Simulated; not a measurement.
Structure of amorphous Si$_{18}$O$_{47}$B$_{4}$P$_{2}$ (periodic cell):

```
CELL_PARAMETERS angstrom
     10.16714     0.00000     0.00000
      0.00000    10.16714     0.00000
      0.00000     0.00000    10.16714
ATOMIC_POSITIONS crystal
  Si 0.70545 0.71386 0.33210
  Si 0.07304 0.03772 0.39722
  Si 0.33177 0.94072 0.92007
  Si 0.57850 0.31984 0.92668
  Si 0.32345 0.41080 0.06510
  Si 0.06003 0.47146 0.94514
  Si 0.98176 0.19848 0.61935
  Si 0.06427 0.90955 0.99798
  Si 0.69395 0.59030 0.87844
  Si 0.81800 0.16306 0.39990
  Si 0.05622 0.49704 0.63529
  Si 0.32440 0.41298 0.51017
  Si 0.88410 0.68180 0.09153
  Si 0.51215 0.10057 0.10930
  Si 0.73972 0.72546 0.63146
  Si 0.01310 0.78846 0.55225
  Si 0.48456 0.53382 0.30166
  Si 0.28935 0.20387 0.27482
  O  0.84261 0.14332 0.55960
  O  0.39229 0.53667 0.43312
  O  0.98093 0.35851 0.60193
  O  0.76979 0.60407 0.73538
  O  0.09479 0.11760 0.53710
  O  0.54491 0.64488 0.85571
  O  0.28498 0.30026 0.40357
  O  0.71839 0.87197 0.33543
  O  0.22161 0.88187 0.02690
  O  0.59702 0.42170 0.32498
  O  0.71378 0.66201 0.48475
  O  0.04119 0.52189 0.79394
  O  0.56049 0.67218 0.27713
  O  0.68730 0.09865 0.33670
  O  0.76448 0.68829 0.98493
  O  0.79749 0.32046 0.37234
  O  0.96879 0.82058 0.09080
  O  0.86734 0.82352 0.61327
  O  0.40771 0.05826 0.99496
  O  0.02359 0.31367 0.96185
  O  0.60245 0.21578 0.04557
  O  0.19792 0.07359 0.30262
  O  0.58900 0.26381 0.77489
  O  0.44169 0.84751 0.85514
  O  0.39866 0.50328 0.17180
  O  0.04145 0.87888 0.41874
  O  0.03646 0.07182 0.00517
  O  0.01282 0.62567 0.54622
  O  0.61167 0.80482 0.69363
  O  0.81720 0.16967 0.92468
  O  0.43624 0.15244 0.24100
  O  0.20788 0.47318 0.59705
  O  0.13894 0.83592 0.64016
  O  0.42649 0.36775 0.95042
  O  0.01571 0.15854 0.77225
  O  0.68428 0.44124 0.93484
  O  0.03835 0.86648 0.84494
  O  0.41625 0.35053 0.62747
  O  0.52266 0.12562 0.57490
  O  0.24814 0.29124 0.14475
  O  0.82513 0.65785 0.23949
  O  0.94582 0.10412 0.32339
  O  0.64554 0.34788 0.54854
  O  0.59891 0.97396 0.15967
  O  0.21141 0.49350 0.98775
  O  0.97315 0.55585 0.04886
  O  0.24005 0.98094 0.79345
  B  0.53200 0.76761 0.79882
  B  0.67785 0.36560 0.41546
  B  0.13887 0.89713 0.75855
  B  0.66685 0.98014 0.27655
  P  0.54214 0.25837 0.62739
  P  0.96064 0.17838 0.91780
```

Methods: PBE, scalar-relativistic without spin-orbit coupling; r2SCAN, scalar-relativistic without spin-orbit coupling; HSE06, scalar-relativistic without spin-orbit coupling. Neutral PBE cell, which sets geometry, pressure and energy: sampling: a 2×2×2 Γ-centred mesh; Fermi-Dirac width 0.02 eV; no spin polarisation. Exact exchange is cut at the faces of this 10 Å cell, which leaves hybrid gaps a finite-size error.

A CHGNet melt-quench gave the starting glass, which DFT then relaxed. O atoms were pushed apart under 1.9 Å during the dynamics, to hinder bonds among them. The hot cell started wider than the set density and was brought back towards it in steps. It is the lowest in DFT energy of 2 quenches. It is a model cell: composition and starting density were chosen by hand, and all elements were melted together. No dispersion term was used. Its density started from a set value of 2.15 and ended at 2.15 g/cm³. The quench (nominally 320 K/ps over its main leg) was far faster than any real one, so the model tends to hold more defects than a real film. One small periodic cell is one sample of the glass; other quenches scatter about these values. The volume was held where the preparation left it.

**Question.** Give the pressure and the spacing of the highest filled and lowest empty levels.

**Answer.** 
```json
{
  "Pressure on a 2×2×2 Γ-centred mesh": "0.30 GPa",
  "Largest force and stress component on that mesh (the relaxation ran on the zone centre alone)": "0.02 eV/Å and 2.5 GPa",
  "Level gap on a 2×2×2 Γ-centred mesh (PBE)": "4.78 eV",
  "Level gap at the zone centre (PBE)": "4.78 eV",
  "Level gap at the zone centre (r2SCAN)": "5.44 eV",
  "Level gap at the zone centre (HSE06)": "6.54 eV",
  "Distance between the nearest levels spread over more than a fifth of the atoms or a third of the atoms of their main element (six at least) (PBE, zone centre)": "5.46 eV"
}
```

**Question.** At PBE and the zone centre, how localised are the states just below and above the Fermi level (participation number: the atoms over which a state spreads)?

**Answer.** The highest filled state is spread over 2.1 atoms' worth, largest on O57, with weights by element (charge in smoothed Voronoi cells) O 0.93, P 0.05, B 0.01. The lowest empty state is spread over 59.7 atoms' worth, largest on O44, with weights by element (charge in smoothed Voronoi cells) O 0.70, Si 0.25, B 0.03.

At PBE the levels at the filled edge of the gap are localised (band-tail or defect states), and the nearest spread-out levels lie 5.5 eV apart at the zone centre.

Cut-offs for bonds: Si-Si 2.60 Å, Si-O 1.90 Å, Si-B 2.28 Å, Si-P 2.55 Å, O-O 1.58 Å, O-B 1.80 Å, O-P 2.08 Å, B-B 1.97 Å, B-P 2.23 Å, P-P 2.50 Å. Two cations that share two anions don't count as bonded, nor two that share one unless they lie closer than Si-Si 2.38 Å, Si-B 2.09 Å, Si-P 2.33 Å, B-B 1.80 Å, B-P 2.04 Å, P-P 2.29 Å.

Added carriers, by PBE, scalar-relativistic without spin-orbit coupling run with an electronic-structure code on the zone centre alone. Charged cells keep the cell fixed and stand in a uniform background, with no image correction, at a width of 0.01 eV; where the count is odd the moment is locked at 1 μB, unless the neutral cell bore moments. Each starts from the undistorted neutral geometry alone. PBE's self-interaction favours spread-out carriers, so it can miss traps that a hybrid finds.

**Question.** What happens at PBE when the cell takes an extra electron and the atoms relax?

**Answer.** Relaxation lowers the charged cell by 0.03 eV. The largest moves are Si8 0.04 Å, O55 0.04 Å, O35 0.04 Å, O27 0.04 Å. The level that holds the added charge spreads over 59.4 atoms' worth, most on O44 (weight 0.03): a carrier spread over the cell. No bond crosses its cut-off with a change of over 0.15 Å. Made neutral again at that geometry, the cell lies +0.03 eV from the neutral start.

**Question.** What happens at PBE when the cell takes a hole and the atoms relax?

**Answer.** Relaxation lowers the charged cell by 0.19 eV. The largest moves are O48 0.12 Å, O57 0.09 Å, P70 0.09 Å, O42 0.08 Å. The level that was emptied spreads over 6.7 atoms' worth, most on O57 (weight 0.28): a partly localised carrier. No bond crosses its cut-off with a change of over 0.15 Å. Made neutral again at that geometry, the cell lies +0.28 eV from the neutral start.

A PBE run started with 1 μB on atoms that lack a bond or may hold spare charge lost its moments; other starts weren't tried.
